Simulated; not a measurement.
Given:

```yaml
crystal:
  lattice:
    - [0.00000, 5.56030, 5.56030]
    - [5.56030, 0.00000, 5.56030]
    - [5.56030, 5.56030, 0.00000]
  atoms:
    - { symbol: Cs, position: [0.25000, 0.25000, 0.25000] }
    - { symbol: Cs, position: [0.75000, 0.75000, 0.75000] }
    - { symbol: Sn, position: [0.00000, 0.00000, 0.00000] }
    - { symbol: I, position: [0.25525, 0.74475, 0.74475] }
    - { symbol: I, position: [0.74475, 0.25525, 0.25525] }
    - { symbol: I, position: [0.74475, 0.25525, 0.74475] }
    - { symbol: I, position: [0.25525, 0.74475, 0.25525] }
    - { symbol: I, position: [0.74475, 0.74475, 0.25525] }
    - { symbol: I, position: [0.25525, 0.25525, 0.74475] }
```

These are PBEsol, rigid bands (plane waves, PAW, scalar-relativistic) values and carry that method's errors. Condition of this run: hydrostatic pressure 2 GPa (the target of the relaxation). Geometry: cell and atoms relaxed with PBEsol, then loaded as said.

**Question.** Is this a good metal at this level?

**Answer.** No. No gap is resolved, and few carriers conduct, as in a semimetal or a zero-gap semiconductor. N(E_F) = 1.25 states/eV a cell at 300 K and the Drude plasma energy along the best axis is 0.76 eV, several times under that of a simple or noble metal.

The closed gap is PBEsol's miss: semilocal functionals underestimate gaps, and Cs2SnI6 is a semiconductor in experiment at ambient pressure. Spin-orbit coupling is left out too; it can open or close a small gap.

Formula and space group known from diffraction (Crystallography Open Database), not checked to be the room-temperature form: Cs2SnI6 under load (space group Fm-3m).
